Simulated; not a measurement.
Start of a relaxation of (C)2/(BN)16 zinc blende (110) superlattice on C:

```yaml
crystal:
  lattice:
    - [2.52547, 0.00000, 0.00000]
    - [0.00000, 3.57155, 0.00000]
    - [0.00000, 0.00000, 23.30646]
  atoms:
    - { symbol: C, position: [0.00000, 0.00000, 0.00000] }
    - { symbol: C, position: [0.50000, 0.25000, 0.00000] }
    - { symbol: C, position: [0.50000, 0.50000, 0.05418] }
    - { symbol: C, position: [0.00000, 0.75000, 0.05418] }
    - { symbol: B, position: [0.00000, 0.00000, 0.10913] }
    - { symbol: N, position: [0.50000, 0.25000, 0.10913] }
    - { symbol: B, position: [0.50000, 0.50000, 0.16486] }
    - { symbol: N, position: [0.00000, 0.75000, 0.16486] }
    - { symbol: B, position: [0.00000, 0.00000, 0.22059] }
    - { symbol: N, position: [0.50000, 0.25000, 0.22059] }
    - { symbol: B, position: [0.50000, 0.50000, 0.27632] }
    - { symbol: N, position: [0.00000, 0.75000, 0.27632] }
    - { symbol: B, position: [0.00000, 0.00000, 0.33204] }
    - { symbol: N, position: [0.50000, 0.25000, 0.33204] }
    - { symbol: B, position: [0.50000, 0.50000, 0.38777] }
    - { symbol: N, position: [0.00000, 0.75000, 0.38777] }
    - { symbol: B, position: [0.00000, 0.00000, 0.44350] }
    - { symbol: N, position: [0.50000, 0.25000, 0.44350] }
    - { symbol: B, position: [0.50000, 0.50000, 0.49923] }
    - { symbol: N, position: [0.00000, 0.75000, 0.49923] }
    - { symbol: B, position: [0.00000, 0.00000, 0.55495] }
    - { symbol: N, position: [0.50000, 0.25000, 0.55495] }
    - { symbol: B, position: [0.50000, 0.50000, 0.61068] }
    - { symbol: N, position: [0.00000, 0.75000, 0.61068] }
    - { symbol: B, position: [0.00000, 0.00000, 0.66641] }
    - { symbol: N, position: [0.50000, 0.25000, 0.66641] }
    - { symbol: B, position: [0.50000, 0.50000, 0.72214] }
    - { symbol: N, position: [0.00000, 0.75000, 0.72214] }
    - { symbol: B, position: [0.00000, 0.00000, 0.77786] }
    - { symbol: N, position: [0.50000, 0.25000, 0.77786] }
    - { symbol: B, position: [0.50000, 0.50000, 0.83359] }
    - { symbol: N, position: [0.00000, 0.75000, 0.83359] }
    - { symbol: B, position: [0.00000, 0.00000, 0.88932] }
    - { symbol: N, position: [0.50000, 0.25000, 0.88932] }
    - { symbol: B, position: [0.50000, 0.50000, 0.94505] }
    - { symbol: N, position: [0.00000, 0.75000, 0.94505] }
```

Method: PBE (plane waves to 420 eV, PAW). Scalar-relativistic, without spin–orbit coupling. Its k-point mesh 9×7×1, Fermi–Dirac width 0.01 eV.

Held fixed: cell quantities a, b, angles; free forces relaxed under 0.02 eV/Å.

What does it relax into, and how much energy is released?

The energy falls by 0.213 eV, and the end has space group Pmn2_1, which the start had and the run cannot lower.

```yaml
crystal:
  lattice:
    - [2.52547, 0.00000, 0.00000]
    - [0.00000, 3.57155, 0.00000]
    - [0.00000, 0.00000, 23.13142]
  atoms:
    - { symbol: C, position: [0.00000, 0.98054, 0.00008] }
    - { symbol: C, position: [0.50000, 0.22611, 0.00057] }
    - { symbol: C, position: [0.50000, 0.48054, 0.05410] }
    - { symbol: C, position: [0.00000, 0.72611, 0.05361] }
    - { symbol: B, position: [0.00000, 0.99497, 0.10987] }
    - { symbol: N, position: [0.50000, 0.25154, 0.10992] }
    - { symbol: B, position: [0.50000, 0.50387, 0.16566] }
    - { symbol: N, position: [0.00000, 0.75373, 0.16611] }
    - { symbol: B, position: [0.00000, 0.00284, 0.22141] }
    - { symbol: N, position: [0.50000, 0.25330, 0.22119] }
    - { symbol: B, position: [0.50000, 0.50314, 0.27689] }
    - { symbol: N, position: [0.00000, 0.75362, 0.27699] }
    - { symbol: B, position: [0.00000, 0.00299, 0.33254] }
    - { symbol: N, position: [0.50000, 0.25354, 0.33249] }
    - { symbol: B, position: [0.50000, 0.50305, 0.38810] }
    - { symbol: N, position: [0.00000, 0.75358, 0.38812] }
    - { symbol: B, position: [0.00000, 0.00302, 0.44371] }
    - { symbol: N, position: [0.50000, 0.25356, 0.44370] }
    - { symbol: B, position: [0.50000, 0.50303, 0.49929] }
    - { symbol: N, position: [0.00000, 0.75357, 0.49930] }
    - { symbol: B, position: [0.00000, 0.00303, 0.55489] }
    - { symbol: N, position: [0.50000, 0.25357, 0.55488] }
    - { symbol: B, position: [0.50000, 0.50302, 0.61047] }
    - { symbol: N, position: [0.00000, 0.75356, 0.61048] }
    - { symbol: B, position: [0.00000, 0.00305, 0.66608] }
    - { symbol: N, position: [0.50000, 0.25358, 0.66606] }
    - { symbol: B, position: [0.50000, 0.50299, 0.72164] }
    - { symbol: N, position: [0.00000, 0.75354, 0.72169] }
    - { symbol: B, position: [0.00000, 0.00314, 0.77729] }
    - { symbol: N, position: [0.50000, 0.25362, 0.77719] }
    - { symbol: B, position: [0.50000, 0.50284, 0.83277] }
    - { symbol: N, position: [0.00000, 0.75330, 0.83299] }
    - { symbol: B, position: [0.00000, 0.00387, 0.88852] }
    - { symbol: N, position: [0.50000, 0.25373, 0.88807] }
    - { symbol: B, position: [0.50000, 0.49497, 0.94431] }
    - { symbol: N, position: [0.00000, 0.75154, 0.94426] }
```
